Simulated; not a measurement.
Structures of equal composition on the (111)B surface of zinc-blende InP (P plane on top): 2x2 Mg adatom at H3; 2x2 Mg adatom at T4. The slabs share one bottom face, and each structure is named by its start. These are constructed structures in small cells; real faces may alloy, dewet or reconstruct in larger ones, and not all known structures of the face are among them. Slabs of about 15 Å with all that they carry, Fermi-Dirac smearing of 0.025 eV. Bottom of the slabs: H caps. Relaxed from the named starts with such symmetry as they have, on meshes of like density; energies extrapolated to zero smearing; no spin-orbit coupling, no U. Spin-polarised runs, if any, are marked in brackets, and their order is one that fits the cell; the others ran without spin.

Host crystal: zinc-blende InP, with a band gap (PBE, scalar-relativistic without spin-orbit coupling).

All values below come from PBE (plane waves to 420 eV, PAW).

**Question.** Order them by energy per 1x1 cell (lowest first) at the level PBE.

**Answer.** 2x2 Mg adatom at H3 (0.000 eV [spin, 1.0 μB a cell], a narrow gap of 0.21 eV by band count), 2x2 Mg adatom at T4 (0.102 eV (3 Mg–P bonds formed) [spin, 1.0 μB a cell], a narrow gap of 0.06 eV by band count)
